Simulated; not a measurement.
Data:

End structure of Cl on the 1x1 (110) surface of bcc Ta, one in a 2x2 cell, started at the site 'hollow Ta-Ta-Ta':

```xyz
17
Lattice="5.7487 0.0000 0.0000 -1.9162 5.4200 0.0000 0.0000 0.0000 26.5000" Properties=species:S:1:pos:R:3 pbc="T T T"
Ta     0.9581     1.3550     9.8356
Ta     0.0000     4.0650     9.8356
Ta     3.8325     1.3550     9.8356
Ta     2.8744     4.0650     9.8356
Ta     0.0000     0.0000    12.0695
Ta    -0.9581     2.7100    12.0695
Ta     2.8744     0.0000    12.0695
Ta     1.9162     2.7100    12.0695
Ta     0.9542     1.3578    14.4739
Ta    -0.0053     4.0666    14.4213
Ta     3.8291     1.3594    14.4213
Ta     2.8702     4.0679    14.3908
Ta    -0.0645    -0.0822    16.7342
Ta    -1.0002     2.7398    16.6859
Ta     2.8821    -0.0055    16.6132
Ta     1.9722     2.7982    16.7342
Cl     0.6118     1.5999    18.5383
```

Set-up: 17 atoms, 6.8 Å thick at the start under the adsorbate (thin: gaps and levels are the slab's own); mesh 5x5x1; 0.1 eV smearing; dipole correction on; single point; on the structure that PBE left under its start's symmetry; no spin, no spin-orbit, no U, no dispersion correction. At the end it is bonded to 4 Ta. In PBE it is, or lies within 0.03 eV of, the lowest of the starts that converged; the order may differ at this level.

A negative adsorption energy means that the adsorbate is more stable on the surface than in its reference.

Q: Predict the change of the work function from r2SCAN, at the PBE geometry.

A: -0.49 eV

Q: Estimate the adsorption energy against ½ Cl2(g) at the same level that r2SCAN, at the PBE geometry returns for this input.

A: -3.64 eV

Q: What work function of the top face does r2SCAN, at the PBE geometry give?

A: 4.39 eV

Q: Predict the change of the step from the bottom to the top vacuum level, against the clean slab from r2SCAN, at the PBE geometry.

A: -0.47 eV
